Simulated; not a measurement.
We consider A15 Cr3Si, described by rVV10 (plane waves, PAW).

Run with plane-wave cutoff 520 eV, 12×12×12 k mesh, Fermi–Dirac smearing 0.05 eV, no spin polarisation, scalar-relativistic PAW data made under PBE.

Cell (relaxed at this level):

Space group Pm-3n (No. 223); a = b = c = 4.5275 Å, α = β = γ = 90.00°

```json
[
 {"atom": "Cr", "site": "6c", "symmetry": "-4m.2", "x": "0.0000", "y": "0.5000", "z": "0.2500"},
 {"atom": "Si", "site": "2a", "symmetry": "m-3.", "x": "0.0000", "y": "0.0000", "z": "0.0000"}
]
```

**Question.** Estimate the bulk modulus B0 and pressure derivative B′ of the bulk modulus that the calculation returns.

**Answer.** 
- bulk modulus B0 = 245 GPa
- pressure derivative B′ of the bulk modulus = 4.3

The run finds no gap.

Computed values are for the static lattice.

The program is an electronic-structure code.
